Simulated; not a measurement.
**O on the (0001) surface of wurtzite GaN (2x2 with 3 H on 4 top atoms; a constructed slab, bottom: 3 H on 4 bottom sites), one in a cell of 36 Å², started at the site 'hollow H'**

Host crystal: wurtzite GaN, with a band gap (PBE, scalar-relativistic without spin-orbit coupling).

Computed with r2SCAN, at the PBE geometry (plane waves to 500 eV, PAW).

Set-up: 47 atoms, 13.8 Å thick at the start with caps and adatoms under the adsorbate (thin: gaps and levels are the slab's own); mesh 4x4x1; 0.01 eV smearing; dipole correction on; single point; no symmetry held, on the structure that PBE left; spin-polarised, no spin-orbit, no U, no dispersion correction. The starting moment vanished. The program's check for a lower electronic state was not made. At the end it is bonded to Ga. In PBE it is, or lies within 0.03 eV of, the lowest of the starts that converged; the order may differ at this level.

```yaml
energy of the end state, in which the adsorbate took H from the surface, giving HO, against ½ O2(g) at the same level: -2.89 eV
gap_of_the_slab_on_its_k_mesh: 2.30 eV
highest_filled_level_below_the_top_vacuum_level: 7.33 eV
change_of_the_step_from_the_bottom_to_the_top_vacuum_level_against_the_clean_slab: 0.30 eV
distance from O to the nearest Ga: 1.82 Å
magnetic_moment_of_the_cell: 0.00 μB
caution: the clean host was not checked against rearrangement in a larger or rattled cell
note: in the relaxation the adsorbate left its starting site by 1.6 Å
```

A negative adsorption energy means that the adsorbate is more stable on the surface than in its reference.
